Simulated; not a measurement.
Bi2(Te,Se)3: Bi4Se3Te3

A 20-atom cell of Bi2(Te,Se)3 started in the tetradymite structure, site fractions Te 0.500, Se 0.500, short-range order -0.33 in the first shell of the mixed sites (0 is random, a negative value favours unlike neighbours), space group P1 at the end.

The mixing enthalpy is taken against the end members in the tetradymite type, relaxed in the same cell and mesh.

Calculation: PBE+D3(BJ) (plane waves to 420 eV, PAW). Scalar-relativistic, without spin–orbit coupling; with elements this heavy it can move edges by tenths of an eV. Its k-point mesh 3×3×3, Fermi–Dirac width 0.01 eV.

```
Property                                                                                               Result
----------------------------------------------------------  -------------------------------------------------
volume per atom                                                                                      30.89 Å³
Bi–Te bonds                                                      3.126 Å on average, from 3.043 to 3.228 (24)
Bi–Se bonds                                                      2.997 Å on average, from 2.868 to 3.191 (24)
mixing enthalpy per site of the mixed sublattice                                                       16 meV
departure of the mean lattice parameter from Vegard's line  under 0.15 %, inside the noise of the relaxations
PBE gap over the mesh and listed points off it                                                        0.19 eV
```

```xyz
20
Lattice="8.5287 -0.0006 -0.0119 -4.2649 7.3832 0.0140 -0.0135 -2.4503 9.8084" Properties=species:S:1:pos:R:3 pbc="T T T"
Bi    -0.0411     2.5127     2.0043
Bi    -2.0426     6.1045     1.8792
Bi     4.3210     2.4261     1.9268
Bi     2.0659     6.1623     2.0134
Bi    -0.0987     2.4793     7.8674
Bi     2.1555    -1.2409     7.7816
Bi     4.3150     2.4347     7.7563
Bi     6.3334    -1.1518     7.8496
Te     4.2388     4.9282     9.7934
Se     6.3873     3.6869    -0.0308
Se     4.2592     0.0073    -0.0940
Te     2.1436     3.6963    -0.0467
Se    -0.0319     0.0210     6.3396
Se    -2.1327     3.7085     6.2348
Se     4.2523    -0.0035     6.2202
Te     2.0765     3.7250     6.1135
Se    -0.0163     4.9304     3.5536
Te     2.1486     1.1867     3.6608
Te     4.3121     4.9284     3.6592
Te     6.3989     1.2305     3.8020
```
